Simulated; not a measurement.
Na on the Ca site in rock-salt CaO. Calculation: PBE, PAW (plane waves to 420 eV).

Input:

Input:
```yaml
crystal:
  lattice:
    - [9.66247252, 0.0, 0.0]
    - [0.0, 9.66247252, 0.0]
    - [0.0, 0.0, 9.66247252]
  atoms:
    - { symbol: Na, position: [0.0002239668, -0.0010786021, -0.0061110943] }
    - { symbol: Ca, position: [0.0022247112, 0.2551046481, 0.2527481349] }
    - { symbol: Ca, position: [0.2458823298, 0.0030322397, 0.2464773118] }
    - { symbol: Ca, position: [0.2482064461, 0.2503614449, 0.0059339312] }
    - { symbol: O, position: [-0.0036817559, -0.0045007618, 0.2521787231] }
    - { symbol: O, position: [-0.0036849007, 0.2543875946, -0.0023936454] }
    - { symbol: O, position: [0.2512283782, -0.0008611031, 0.0060256623] }
    - { symbol: O, position: [0.2496311999, 0.2501601336, 0.2491598086] }
    - { symbol: Ca, position: [0.0003329573, 0.0007856898, 0.5003733749] }
    - { symbol: Ca, position: [-0.0027754066, 0.2551046598, 0.747809433] }
    - { symbol: Ca, position: [0.2470809103, -0.0015951117, 0.7447565706] }
    - { symbol: Ca, position: [0.2497459175, 0.250486833, 0.5007523388] }
    - { symbol: O, position: [0.0005285027, -0.0047795044, 0.7460711274] }
    - { symbol: O, position: [0.0006117965, 0.25055621, 0.5004288513] }
    - { symbol: O, position: [0.2496922283, -0.0003303466, 0.4991853064] }
    - { symbol: O, position: [0.2508013856, 0.2502885086, 0.7503769904] }
    - { symbol: Ca, position: [0.0002749756, 0.499166098, -0.0003107631] }
    - { symbol: Ca, position: [-0.000955034, 0.7461926712, 0.2451884332] }
    - { symbol: Ca, position: [0.250725713, 0.5005618771, 0.2501587849] }
    - { symbol: Ca, position: [0.24660533, 0.7541698179, -0.003106099] }
    - { symbol: O, position: [-0.0000058234, 0.4993581306, 0.2493250573] }
    - { symbol: O, position: [0.0050146345, 0.7509523306, -0.0035363151] }
    - { symbol: O, position: [0.2490757508, 0.4999000827, 0.0000579469] }
    - { symbol: O, position: [0.2505401424, 0.7507549938, 0.2499237865] }
    - { symbol: Ca, position: [0.0006988575, 0.4996714647, 0.4994791922] }
    - { symbol: Ca, position: [0.0042670939, 0.7475778616, 0.7461941923] }
    - { symbol: Ca, position: [0.2498085898, 0.4992792561, 0.7505580935] }
    - { symbol: Ca, position: [0.2497912698, 0.7494615082, 0.4992692222] }
    - { symbol: O, position: [-0.0002887382, 0.4991250602, 0.7501367057] }
    - { symbol: O, position: [0.0001864691, 0.7509027113, 0.4998661363] }
    - { symbol: O, position: [0.2501458758, 0.5004566224, 0.5007986202] }
    - { symbol: O, position: [0.2499418841, 0.7498162867, 0.7509112902] }
    - { symbol: Ca, position: [0.5006553479, -0.000172932, 0.0006388987] }
    - { symbol: Ca, position: [0.5007020878, 0.250464103, 0.2496009273] }
    - { symbol: Ca, position: [0.7528136878, -0.0027997285, 0.2547753218] }
    - { symbol: Ca, position: [0.7498581884, 0.254298507, 0.0044790338] }
    - { symbol: O, position: [0.5005951748, 0.0001571683, 0.25069903] }
    - { symbol: O, position: [0.4994492905, 0.2499392667, 0.0007487379] }
    - { symbol: O, position: [0.7505131707, -0.0056533824, 0.0025169307] }
    - { symbol: O, position: [0.7504858241, 0.2505457217, 0.2505777029] }
    - { symbol: Ca, position: [0.4993946809, 0.0003358472, 0.499376804] }
    - { symbol: Ca, position: [0.4994791345, 0.2494278365, 0.7494814386] }
    - { symbol: Ca, position: [0.7459314741, 0.0039048329, 0.7525996912] }
    - { symbol: Ca, position: [0.7504311438, 0.2492672896, 0.4996194367] }
    - { symbol: O, position: [0.5009171256, 0.0001469943, 0.7500696505] }
    - { symbol: O, position: [0.5000951512, 0.2508734236, 0.5003092821] }
    - { symbol: O, position: [0.750099268, 0.0004579502, 0.4991950122] }
    - { symbol: O, position: [0.7491040659, 0.2497545187, 0.750067962] }
    - { symbol: Ca, position: [0.499327322, 0.499455503, -0.0003443912] }
    - { symbol: Ca, position: [0.500466393, 0.750636801, 0.2504945098] }
    - { symbol: Ca, position: [0.7508375887, 0.5000512621, 0.2495957782] }
    - { symbol: Ca, position: [0.7453667839, 0.7466456555, 0.0024167538] }
    - { symbol: O, position: [0.4997825723, 0.5004594506, 0.2507805179] }
    - { symbol: O, position: [0.4993336299, 0.7503047953, 0.0005750031] }
    - { symbol: O, position: [0.7506386244, 0.4993221767, 0.0000171012] }
    - { symbol: O, position: [0.7508396942, 0.7497950547, 0.2503471151] }
    - { symbol: Ca, position: [0.5001899716, 0.499805044, 0.5008907754] }
    - { symbol: Ca, position: [0.5001140398, 0.7504046252, 0.7491688254] }
    - { symbol: Ca, position: [0.750066945, 0.4998831576, 0.7509216529] }
    - { symbol: Ca, position: [0.7497188703, 0.7508688055, 0.5001836327] }
    - { symbol: O, position: [0.4991562068, 0.5003836814, 0.7500915397] }
    - { symbol: O, position: [0.500246456, 0.7491125097, 0.4998614422] }
    - { symbol: O, position: [0.7507486779, 0.4996092737, 0.4996070722] }
    - { symbol: O, position: [0.7504959356, 0.7492131406, 0.7500497804] }
  host:
    repeats: [2, 2, 2]
    atoms:
      - { symbol: Ca, position: [0.0, 0.0, 0.0] }
      - { symbol: Ca, position: [0.0, 0.5, 0.5] }
      - { symbol: Ca, position: [0.5, 0.0, 0.5] }
      - { symbol: Ca, position: [0.5, 0.5, 0.0] }
      - { symbol: O, position: [0.0, 0.0, 0.5] }
      - { symbol: O, position: [0.0, 0.5, 0.0] }
      - { symbol: O, position: [0.5, 0.0, 0.0] }
      - { symbol: O, position: [0.5, 0.5, 0.5] }
basis:
  ecutwfc: 420
  ecutrho_ratio: 4
  xc_grid: 2
kpoints:
  mp_grid: { grid: [2, 2, 2], shift: [0.5, 0.5, 0.5] }
hamiltonian:
  xc: pbe
  dispersion: none
  pseudopotentials: { kind: paw }
total_charge: -1
scf:
  n_extra_bands: 20
  occupations: { method: fermi_dirac, width: 0.01 }
relax:
  f_tol: 0.02
  max_steps: 90
checkpoint:
  write: qn1m0.run
  write_every: 1000
output:
  forces: true
  charged_corrections:
    epsilon: 3.787
    static_epsilon: 16.753
    defect_position: [0.0, 0.0, 0.0]
```

Log, shortened and rounded:

```
Relaxation: its limit of steps is 90 (relax.max_steps)
WARN dft: RAYON_NUM_THREADS=4 ignored (pool sized by the plan → 4); use --threads N
Pseudopotentials: kind: paw
Pseudopotential: Na, paw, valence charge 9
Pseudopotential: Ca, paw, valence charge 10
Pseudopotential: O, paw, valence charge 6
Functional definition: PBE
Crystal: 64 atoms, lattice volume = 902.121 Å³
Basis set: ecut = 420 eV, 17557 PW (Γ), exchange–correlation on 144×144×144 points (8 copies of the dense FFT grid, shifted against one another)
Bands: 276, of which v1, the nominal top of the filled ones, is band 256 counted from 1 (255 counted from 0)
Symmetry: 1 space group operations
Space group: P1 (ITA 1), of the structure as read, at distance tolerance 9.7e-5 Å
k-points: 4 of 8 (time reversal used)
Initial density: superposition of atomic densities (neutral atoms scaled as one to the charged cell's electrons …
Initial wavefunctions: pseudopotential atomic-orbital guess
Eigensolver: davidson
Functional: x = pbe(κ = 0.804, μ = 0.219515), c = pbe(β = 0.066725)
SCF iter   1: F=—  HF=-76064.371826 eV  |F-HF|=—  |Δ(HF+E_count)|=         —  Δρ=3.44e-3  dr2=8.83e-2  ethr=1.77e-3  ⟨swp⟩=7.5  Hψ=5448  notcnv=0  defer=9
all-band conjugate gradients solve this SCF's bands
preconditioner: auto → Resta (q_TF=auto, 2.483 Å⁻¹)
SCF iter   2: F=—  HF=-76064.344955 eV  |F-HF|=—  |Δ(HF+E_count)|=   2.69e-2  Δρ=1.20e-3  dr2=1.50e-2  ethr=1.72e-5  ⟨swp⟩=2.2  Hψ=2417  notcnv=0  defer=56
SCF iter   3: F=—  HF=-76064.342156 eV  |F-HF|=—  |Δ(HF+E_count)|=   2.80e-3  Δρ=6.94e-4  dr2=4.03e-3  ethr=2.93e-6  ⟨swp⟩=2.0  Hψ=2092  notcnv=0  defer=56
SCF iter   4: F=—  HF=-76064.343610 eV  |F-HF|=—  |Δ(HF+E_count)|=   1.45e-3  Δρ=2.30e-4  dr2=3.01e-4  ethr=7.87e-7  ⟨swp⟩=2.0  Hψ=1560  notcnv=0  defer=56
SCF iter   5: F=—  HF=-76064.343790 eV  |F-HF|=—  |Δ(HF+E_count)|=   1.79e-4  Δρ=5.72e-5  dr2=2.98e-5  ethr=5.87e-8  ⟨swp⟩=2.0  Hψ=2072  notcnv=0  defer=56
SCF iter   6: F=-76064.343794 eV  HF=-76064.343797 eV  |F-HF|=3.47e-6  |Δ(HF+E_count)|=   7.54e-6  Δρ=3.45e-5  dr2=9.21e-6  ethr=1.95e-9  ⟨swp⟩=4.0  Hψ=3226  notcnv=0
SCF 1 converged in 6 iterations: F = -76064.343794 eV  dr2 = 9.21e-6
relax step   1: F+E_penalty+E_count = -76064.34379372 eV  Δ(F+E_penalty+E_count) = +0.000e0 eV  max|allowed force component| = 1.097e0 eV/Å  Δτ_max = 0.0000 Å  (6 SCF iters, dr2 threshold 1.00e-5 eV, accepted)
relax step   2: F+E_penalty+E_count = -76064.30024311 eV  Δ(F+E_penalty+E_count) = +4.355e-2 eV  max|allowed force component| = 9.702e-1 eV/Å  Δτ_max = 0.1937 Å  (7 SCF iters, dr2 threshold 7.52e-5 eV, rejected (line search))
relax step   3: F+E_penalty+E_count = -76065.05574510 eV  Δ(F+E_penalty+E_count) = -7.120e-1 eV  max|allowed force component| = 1.252e-1 eV/Å  Δτ_max = 0.0968 Å  (9 SCF iters, accepted)
relax step   4: F+E_penalty+E_count = -76065.06427306 eV  Δ(F+E_penalty+E_count) = -8.528e-3 eV  max|allowed force component| = 5.280e-3 eV/Å  Δτ_max = 0.0142 Å  (6 SCF iters, dr2 threshold 9.80e-7 eV, accepted)
relax step   5: F+E_penalty+E_count = -76065.06427351 eV  Δ(F+E_penalty+E_count) = -4.485e-7 eV  max|allowed force component| = 5.299e-3 eV/Å  Δτ_max = 0.0000 Å  (4 SCF iters, accepted)
NSCF: frozen V_eff on 4 k-points
the band table was solved once a step of the walk had ended and its energy, with any forces and stress, was formed, with the checks that follow a solve (4016 …
SCF converged after 4 iterations
Stability not checked: this state was not tested for a lower state beside it, because too few of the mixer's solves of this state at the end of the SCF gave a …
Free energy (F): -76065.064274 eV
Harris-Foulkes:  -76065.064273 eV  (|F-HF|=4.17e-8)
Internal energy: -76065.064274 eV  (E = F + TS)
E sigma→0 (E₀):  -76065.064274 eV
Fermi energy:    9.415680 eV
--- Per-component energies (eV) ---
  E_band       = -3448.994091
  E_kinetic    = 14435.435078
  E_local      = -29450.143706  (includes V_loc(G=0)·N_el)
  E_nonlocal   = 3620.149707
  E_hartree    = 9795.892634
  E_xc         = -6730.290179
  E_vxc        = -8470.016099  (∫ρ·V_xc dr)
  E_paw        = -31925.971568  (= ΣΔE_a)
  E_vpaw       = -3176.288053  (= ΣTr[D̂ρ^β])
  E_aug_tail   = 0.076516  (compensation charges beyond the density's cutoff)
  E_ewald      = -35810.212755
  E_smearing   = -0.000000  (= −TS)
  E_closure    = -0.000000  (closes the sum)
  E_deformation_potential = -18.661495  (in the stress; not in F)
  Σ components = -76065.064274   (vs F -76065.064274, Δ=0.00e0)
  [band-id]    e_kinetic+e_local+e_nonlocal+2·e_hartree+e_vxc+e_vpaw+e_augmentation_tail = -3449.001289   (vs E_band -3448.994091, Δ=-7.20e-3)
--- Forces (eV/Å), atoms counted from 1 ---
  atom   1  Na     0.00026430     0.00005952     0.00101013
  atom   2  Ca    -0.00081371    -0.00432775    -0.00385199
  atom   3  Ca    -0.00202161    -0.00071739    -0.00228241
  atom   4  Ca    -0.00169137    -0.00417966    -0.00086920
  atom   5  O      0.00041624     0.00031073    -0.00465820
  atom   6  O      0.00015712    -0.00376259    -0.00007865
  atom   7  O     -0.00486936     0.00114679    -0.00103763
  atom   8  O      0.00115423     0.00164568     0.00103493
  atom   9  Ca     0.00070644    -0.00026077     0.00024009
  atom  10  Ca     0.00162952    -0.00469519     0.00443428
  atom  11  Ca    -0.00201784     0.00023097     0.00409638
  atom  12  Ca    -0.00036365    -0.00156979     0.00120431
  atom  13  O     -0.00001274     0.00097998     0.00397785
  atom  14  O     -0.00041704     0.00077901    -0.00095216
  atom  15  O      0.00147415    -0.00020155    -0.00113583
  atom  16  O      0.00140915     0.00158364    -0.00237530
  atom  17  Ca     0.00042358    -0.00044862     0.00099373
  atom  18  Ca     0.00015529     0.00447128    -0.00228422
  atom  19  Ca    -0.00098669    -0.00010052    -0.00090470
  atom  20  Ca    -0.00249065     0.00297479     0.00227358
  atom  21  O     -0.00016537     0.00019275     0.00137247
  atom  22  O     -0.00076034     0.00408182    -0.00047044
  atom  23  O      0.00198669     0.00085147    -0.00034236
  atom  24  O      0.00089963    -0.00077292     0.00133046
  atom  25  Ca    -0.00025068     0.00014804     0.00099456
  atom  26  Ca    -0.00057590     0.00338634     0.00529934
  atom  27  Ca    -0.00146337    -0.00087423     0.00171967
  atom  28  Ca    -0.00099561     0.00074747     0.00081417
  atom  29  O     -0.00059291     0.00062502    -0.00258068
  atom  30  O     -0.00051058    -0.00077338    -0.00100360
  atom  31  O     -0.00028132     0.00091421    -0.00001566
  atom  32  O      0.00144704    -0.00150275    -0.00213272
  atom  33  Ca     0.00116252    -0.00024209    -0.00029679
  atom  34  Ca     0.00027365    -0.00064452    -0.00149542
  atom  35  Ca     0.00277447     0.00090316    -0.00391893
  atom  36  Ca     0.00397363    -0.00328046    -0.00119988
  atom  37  O     -0.00031268    -0.00072356     0.00058259
  atom  38  O     -0.00082145     0.00078212     0.00032901
  atom  39  O      0.00263737    -0.00008310    -0.00045037
  atom  40  O     -0.00198819     0.00133148     0.00114764
  atom  41  Ca    -0.00019071     0.00018818    -0.00041590
  atom  42  Ca     0.00054486    -0.00134161     0.00171325
  atom  43  Ca     0.00435140    -0.00113687     0.00208839
  atom  44  Ca     0.00121270    -0.00129988    -0.00014540
  atom  45  O     -0.00076358     0.00039123    -0.00175256
  atom  46  O     -0.00022258     0.00009562     0.00055500
  atom  47  O     -0.00177388    -0.00033017     0.00040432
  atom  48  O     -0.00155738     0.00122972    -0.00214322
  atom  49  Ca    -0.00042963    -0.00020773    -0.00087699
  atom  50  Ca    -0.00081578     0.00023182    -0.00018897
  atom  51  Ca     0.00132039    -0.00012263    -0.00127737
  atom  52  Ca     0.00422449     0.00398084    -0.00099565
  atom  53  O     -0.00023952     0.00004917    -0.00021270
  atom  54  O     -0.00059035    -0.00047558    -0.00056205
  atom  55  O     -0.00237522     0.00015057     0.00065945
  atom  56  O     -0.00246924    -0.00172578     0.00160821
  atom  57  Ca    -0.00061530    -0.00009340    -0.00034060
  atom  58  Ca     0.00062059     0.00113561     0.00184878
  atom  59  Ca     0.00208897     0.00035465     0.00110000
  atom  60  Ca     0.00119429     0.00103337     0.00095706
  atom  61  O      0.00003497     0.00031523    -0.00001463
  atom  62  O     -0.00038257     0.00059895     0.00010587
  atom  63  O      0.00007606    -0.00003552     0.00080752
  atom  64  O     -0.00177491    -0.00200936    -0.00140561
  max |Σ_I F_I| component: 3.81e-5 eV/Å
--- Charged-cell corrections in eV (Makov–Payne, q = -1.000 e, ε = 16.753) ---
  F (periodic)     = -76065.064274  (uncorrected; the corrections below are reported, never added to it)
  E_corr1          = +0.126196  (monopole, q²α_M/2εL)
  F Makov-Payne    = -76064.938077  (F + E_corr1; no measured alignment; for a localised charge, not one spread in a band: unchecked)
  no potential alignment in this run, which stands beside a crystal …
--- Band table (eV) ---
--- Relaxed structure (5 steps of the walk, 4 accepted, 0 SCFs on fresh bases) ---
  F+E_penalty+E_count = -76065.06427351 eV   max|allowed force component| = 5.299e-3 eV/Å
  atoms:
    - { symbol: Na, position: [-0.000179, 1.69635e-05, -6.60588e-05] }
    - { symbol: Ca, position: [-0.000155, 0.247060, 0.246998] }
    - { symbol: Ca, position: [0.246827, 2.41501e-05, 0.246971] }
    - { symbol: Ca, position: [0.246820, 0.247054, -2.19338e-05] }
    - { symbol: O, position: [-0.000160, 1.41e-05, 0.258536] }
    - { symbol: O, position: [-0.000169, 0.258562, -1.97995e-05] }
    - { symbol: O, position: [0.258394, -7.41916e-07, -9.44654e-06] }
    - { symbol: O, position: [0.249825, 0.250001, 0.249968] }
    - { symbol: Ca, position: [-0.000178, 2.54521e-05, 0.499975] }
    - { symbol: Ca, position: [-0.000195, 0.247069, 0.752939] }
    - { symbol: Ca, position: [0.246823, 2.8339e-05, 0.752942] }
    - { symbol: Ca, position: [0.248973, 0.249171, 0.499959] }
    - { symbol: O, position: [-0.000171, 7.56568e-06, 0.741425] }
    - { symbol: O, position: [-0.000158, 0.251319, 0.499993] }
    - { symbol: O, position: [0.251116, 2.29361e-05, 0.499997] }
    - { symbol: O, position: [0.249816, 0.250005, 0.750004] }
    - { symbol: Ca, position: [-0.000170, 0.500024, -5.8832e-05] }
    - { symbol: Ca, position: [-0.000149, 0.752980, 0.246959] }
    - { symbol: Ca, position: [0.248995, 0.500028, 0.249102] }
    - { symbol: Ca, position: [0.246846, 0.753002, -7.31251e-05] }
    - { symbol: O, position: [-0.000149, 0.500017, 0.251250] }
    - { symbol: O, position: [-0.000142, 0.741468, -3.45974e-05] }
    - { symbol: O, position: [0.251114, 0.499999, -2.8955e-05] }
    - { symbol: O, position: [0.249843, 0.750022, 0.249951] }
    - { symbol: Ca, position: [-0.000153, 0.500022, 0.499953] }
    - { symbol: Ca, position: [-0.000165, 0.752997, 0.752908] }
    - { symbol: Ca, position: [0.248992, 0.500027, 0.750810] }
    - { symbol: Ca, position: [0.248990, 0.750885, 0.499944] }
    - { symbol: O, position: [-0.000155, 0.500008, 0.748697] }
    - { symbol: O, position: [-0.000143, 0.748722, 0.499982] }
    - { symbol: O, position: [0.250360, 0.500005, 0.499965] }
    - { symbol: O, position: [0.249830, 0.750033, 0.749983] }
    - { symbol: Ca, position: [0.499825, 3.06286e-05, -1.81682e-05] }
    - { symbol: Ca, position: [0.499836, 0.249152, 0.249129] }
    - { symbol: Ca, position: [0.752846, 1.28833e-05, 0.247001] }
    - { symbol: Ca, position: [0.752810, 0.247040, 2.99136e-06] }
    - { symbol: O, position: [0.499847, 3.31062e-05, 0.251273] }
    - { symbol: O, position: [0.499851, 0.251311, -2.20656e-05] }
    - { symbol: O, position: [0.741309, 2.11445e-05, -7.5465e-06] }
    - { symbol: O, position: [0.749869, 0.250015, 0.249975] }
    - { symbol: Ca, position: [0.499841, 2.18519e-05, 0.499981] }
    - { symbol: Ca, position: [0.499817, 0.249170, 0.750829] }
    - { symbol: Ca, position: [0.752802, 3.84083e-05, 0.752986] }
    - { symbol: Ca, position: [0.750687, 0.249171, 0.499975] }
    - { symbol: O, position: [0.499850, 1.6083e-05, 0.748705] }
    - { symbol: O, position: [0.499843, 0.250528, 0.499968] }
    - { symbol: O, position: [0.748565, 3.05312e-05, 0.499970] }
    - { symbol: O, position: [0.749842, 0.250019, 0.750001] }
    - { symbol: Ca, position: [0.499844, 0.500018, -1.34838e-05] }
    - { symbol: Ca, position: [0.499853, 0.750898, 0.249094] }
    - { symbol: Ca, position: [0.750696, 0.500022, 0.249117] }
    - { symbol: Ca, position: [0.752817, 0.752995, -2.69592e-05] }
    - { symbol: O, position: [0.499854, 0.500022, 0.250480] }
    - { symbol: O, position: [0.499859, 0.748722, -2.22021e-05] }
    - { symbol: O, position: [0.748574, 0.500022, -3.97093e-05] }
    - { symbol: O, position: [0.749884, 0.750038, 0.249951] }
    - { symbol: Ca, position: [0.499850, 0.500025, 0.499963] }
    - { symbol: Ca, position: [0.499836, 0.750881, 0.750814] }
    - { symbol: Ca, position: [0.750671, 0.500021, 0.750825] }
    - { symbol: Ca, position: [0.750699, 0.750882, 0.499956] }
    - { symbol: O, position: [0.499838, 0.500018, 0.749458] }
    - { symbol: O, position: [0.499854, 0.749506, 0.499963] }
    - { symbol: O, position: [0.749333, 0.500026, 0.499954] }
    - { symbol: O, position: [0.749855, 0.750044, 0.749977] }
```
